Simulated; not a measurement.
# ZnSiP2: response to strain

Base system: ZnSiP₂ in the chalcopyrite structure (space group I-42d, No. 122; a = 5.353 Å, c = 10.445 Å). Axes: x, y, z lie along a, b, c of the conventional cell.

Strains are applied to the cell and any free atomic positions relax.

The values are results of an electronic-structure code, PBEsol, PAW, cutoff 420 eV, without spin-orbit coupling, not measurements.

| case | volume per atom | band gap | electron mass |
|---|---|---|---|
| base | 18.71 Å³ | 1.16 eV | 1.4 mₑ along c, 0.25 mₑ across (at Γ) |
| uniaxial strain ε_xx = −3.00 % | 18.15 Å³ | 1.06 eV | 0.70 mₑ along x, 0.25 mₑ along y, 0.24 mₑ along z (off the special points) |
| uniaxial strain ε_xx = −2.25 % | 18.29 Å³ | 1.14 eV | 0.68 mₑ along x, 0.25 mₑ along y, 0.24 mₑ along z (off the special points) |
| uniaxial strain ε_xx = −1.50 % | 18.43 Å³ | 1.17 eV | 0.66 mₑ along x, 0.25 mₑ along y, 0.24 mₑ along z (off the special points) |
| uniaxial strain ε_xx = −0.75 % | 18.57 Å³ | 1.17 eV | 1.3 mₑ along z, 0.24 mₑ across (at Γ) |

Masses are band curvatures over ±0.01 Å⁻¹ around the edge. Whether these cells are dynamically stable was not tested. k-point labels follow each cell's own Brillouin zone.
